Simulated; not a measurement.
PbS: pressure series

The reference is PbS in the rock salt structure (space group Fm-3m, No. 225; a = 5.8450 Å).

Cell and atoms are relaxed at each pressure.

All numbers come from LDA/PAW, spin-orbit coupling left out.

Problem. Which of these has the widest band gap?
A. pressure 0.9 GPa
B. pressure −2 GPa
C. pressure 9 GPa

Solution. B, pressure −2 GPa. Computed: pressure 9 GPa: zero; pressure −2 GPa: 0.19 eV; pressure 0.9 GPa: 0.008 eV, almost closed

Spin-orbit coupling, missing from the scalar runs, can matter with Pb. Load acts through the strain it causes; cell and atoms are relaxed under it. Stability against distortions was not tested. Competing high-pressure phases were not computed. The final runs are not spin-polarised. A zero or small gap of PbS can be the functional's error rather than a property of the material.
